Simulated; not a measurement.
Band offsets of CdTe less Sn at a (110) junction, both in the zinc blende type on the lattice of Sn, plain interfaces, from a 7/5 superlattice relaxed at PBE. Every level ran on that geometry; hybrids on coarser meshes.

Methods: PBE (plane waves to 420 eV, PAW); HSE06 (plane waves to 420 eV, PAW); HSE06 with spin-orbit coupling (plane waves to 420 eV, PAW). Geometries and values that name no level are of the first. Values not marked SOC have no spin–orbit coupling. Its k-point mesh 7×5×1, Fermi–Dirac width 0.01 eV. HSE06 ran on meshes of its own (4×3×4, 4×3×1); its edges and gaps are taken over the mesh and over extra points off it, mostly where PBE has its edges.

```
level      valence offset (eV)  conduction offset (eV)  alignment
---------  -------------------  ----------------------  ---------
HSE06                    -1.06                   +0.25          –
HSE06+SOC                -1.04                       –          –
```

Why is there no PBE row?

Under PBE the band edges overlap in bulk Sn and in the superlattice, so band counts don't tell the edges and the line-up can't be trusted. This is not only a flaw of PBE: real α-Sn (the zinc blende type) is a zero-gap semimetal with inverted bands. So the valence offset is the meaningful number here, and the HSE06 conduction offset, taken without spin–orbit coupling, should be read with care.
